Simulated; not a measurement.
Here is the system:

End structure of a constructed model of the (000-1) surface of 4H silicon carbide, C-terminated, (√3x√3)R30° B adatom at H3 (bottom of the slab: 3 H on 3 bottom sites):

```xyz
28
Lattice="4.6411 2.6796 0.0000 -4.6411 2.6796 0.0000 0.0000 0.0000 27.0000" Properties=species:S:1:pos:R:3 pbc="T T T"
Si    -1.5470     0.8932     9.6805
Si     1.5470     0.8932     9.6805
Si     0.0000     3.5727     9.6805
C      0.0000     0.0000    10.3146
C     -1.5470     2.6796    10.3146
C      1.5470     2.6796    10.3146
Si     0.0040    -0.0023    12.2086
Si    -1.5510     2.6773    12.2086
Si     1.5470     2.6841    12.2086
C     -3.0941     1.7864    12.8726
C      0.0000     1.7864    12.8220
C      3.0941     1.7864    12.8220
Si    -3.0941     1.7864    14.8004
Si     0.0000     1.7864    14.7113
Si     3.0941     1.7864    14.7113
C     -0.0382     0.0221    15.3783
C     -1.5088     2.7016    15.3783
C      1.5470     2.6354    15.3783
Si    -0.1366     0.0789    17.2749
Si    -1.4105     2.7584    17.2749
Si     1.5470     2.5218    17.2749
C     -1.7052     0.9845    17.9069
C      1.5470     0.7105    17.9069
C      0.1582     3.6641    17.9069
H     -1.5422     0.8904     8.1805
H      1.5470     0.8988     8.1805
H     -0.0049     3.5699     8.1805
B     -3.0941     1.7864    18.3150
```

Slab: 28 atoms, 10.6 Å thick at the start with caps and adatoms (thin: gaps and levels are the slab's own); k 6x6x1, smearing 0.025 eV, dipole-corrected; single point; on the structure that PBE left under its start's symmetry; no spin, no spin-orbit, no U. In PBE it is, or lies within 0.01 eV a 1x1 cell of, the lowest of the 2 structures of its composition computed so far; subsurface sites and larger cells were not tried.

**Question.** Estimate the highest filled level below the top vacuum level that r2SCAN, at the PBE geometry returns for this input.

**Answer.** 6.51 eV

**Question.** What gap of the slab on its k-mesh does r2SCAN, at the PBE geometry give?

**Answer.** 2.25 eV
